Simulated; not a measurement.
Take Rb in the bcc (W type) structure (space group Im-3m, No. 229; relaxed with 0.1 eV smearing) as the base.

```xyz
1
Lattice="-2.7856 2.7856 2.7856 2.7856 -2.7856 2.7856 2.7856 2.7856 -2.7856" Properties=species:S:1:pos:R:3 pbc="T T T"
Rb     0.0000     0.0000     0.0000
```

Cartesian axes are those of the cell as printed.

Level of theory: plane-wave PAW DFT at the PBEsol level (unnamed code 420 eV), no SOC.

For the base:

| Item | Value |
|---|---|
| Volume per atom | 86.46 Å³ |
| Pressure | 0.0 GPa |

Now apply this change: biaxial strain −0.42 %, plane normal [111], relaxed out of plane (Cartesian); in-plane vectors clamped, the third vector and the atoms free.

Question: Predict the new volume per atom.

Answer: The volume per atom shrinks by 0.54 Å³, from 86.46 Å³ to 85.92 Å³.

Question: How does this affect the energy relative to the base?

Answer: The energy hardly moves.

Question: What happens to the pressure?

Answer: The pressure (mean of the normal stresses, compression positive) rises slightly, from 0.00 GPa to 0.02 GPa: the clamped in-plane directions are under compression, while the stress along the normal is relaxed to nearly zero.

Stability against distortions was not tested. The final runs are not spin-polarised.
